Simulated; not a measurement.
```xyz
64
Lattice="11.4606 -0.0009 -0.0007 -0.0009 11.4812 0.0000 -0.0007 0.0000 11.4621" Properties=species:S:1:pos:R:3 pbc="T T T"
In     5.7849     0.0522    -0.0526
Ga     8.6435     2.9250    -0.0487
In     8.6500     0.0483     2.8152
Ga    -0.0539     0.0785    -0.0288
Ga     2.8055     2.9493    -0.0287
Ga     5.7491     5.6879    -0.0269
Ga     8.6314     8.5494    -0.0321
In     2.8092     0.0558     2.8135
In     5.7540     2.9476     2.8167
Ga     8.6497     5.6812     2.8169
In     5.7848     0.0506     5.7898
Ga     8.6519     2.9326     5.7821
Ga     8.6243     0.0839     8.6509
Ga    -0.0321     5.6614    -0.0043
In     2.8357     8.5385    -0.0078
Ga    -0.0345     2.9479     2.8078
Ga     2.8026     5.6798     2.7984
In     5.7550     8.5252     2.8110
In    -0.0518     0.0850     5.7555
In     2.8178     2.9505     5.7539
In     5.7534     5.6865     5.7526
In     8.6271     8.5587     5.7576
In     2.8444     0.0807     8.6515
Ga     5.7814     2.9292     8.6589
Ga     8.6262     5.6628     8.6553
In    -0.0315     8.5382     2.8145
Ga    -0.0219     5.6595     5.7298
In     2.8364     8.5237     5.7310
Ga    -0.0524     2.9246     8.6475
Ga     2.8362     5.6526     8.6485
In     5.7803     8.5587     8.6523
In    -0.0450     8.5604     8.6417
P      7.2691     1.5651     1.3249
P     10.0246     4.2942     1.3889
P     10.0344     1.6340     4.2814
P      1.3225     1.5567     1.3387
P      4.2136     4.3738     1.3430
P      7.2576     7.0595     1.3382
P     10.0385    10.0327     1.2657
P      4.2994     1.4839     4.3011
P      7.3312     4.3060     4.2979
P     10.0304     7.0005     4.2966
P      7.2567     1.5609     7.2730
P     10.0410     4.3075     7.2064
P     10.0251     1.4958    10.0321
P      1.3929     6.9855     1.3935
P      4.3091    10.0530     1.3932
P      1.3455     4.3617     4.1999
P      4.2181     7.0265     4.1929
P      7.1869    10.0351     4.2806
P      1.3260     1.5692     7.2689
P      4.3119     4.2921     7.3316
P      7.2686     7.0515     7.2692
P      9.9470    10.1376     7.2573
P      4.3066     1.6340    10.0517
P      7.1929     4.2988    10.0488
P      9.9718     7.0393    10.1127
P      1.3785    10.0460     4.3014
P      1.4051     6.9760     7.1925
P      4.2889    10.0290     7.2039
P      1.3748     4.3039    10.0328
P      4.2930     7.0018    10.0281
P      7.3362    10.0453    10.0306
P      1.3430    10.1249    10.1207
```

The mixing enthalpy is taken against the end members in the zinc blende type, relaxed in the same cell and mesh.

The numbers are results of PBE (plane waves to 420 eV, PAW), not measurements. Spin–orbit coupling is left out; PBE gaps are too small against experiment. Its k-point mesh 2×2×2 shifted by 0.5, 0.5, 0.5, Fermi–Dirac width 0.01 eV.

**Question.** Give the composition and order of this alloy cell, and its volume, bond lengths, mixing enthalpy and gap.

**Answer.** A 64-atom cell of (Ga,In)P started in the zinc blende structure, site fractions Ga 0.500, In 0.500, short-range order +0.21 among the nearest mixed sites of the first mixed sublattice (0 is random, a negative value favours unlike neighbours), space group P1 at the end.
* **volume per atom**: 23.57 Å³
* **In–P bonds (within 1.22 times the sum of covalent radii)**: 2.550 Å on average, from 2.528 to 2.591 (64)
* **Ga–P bonds (within 1.22 times the sum of covalent radii)**: 2.419 Å on average, from 2.372 to 2.460 (64)
* **mixing enthalpy per site of the mixed sublattice**: 52 meV
* **departure of the mean lattice parameter from Vegard's line**: under 0.15 %, inside the noise of the relaxations
* **PBE gap over the mesh and listed points off it**: 0.77 eV
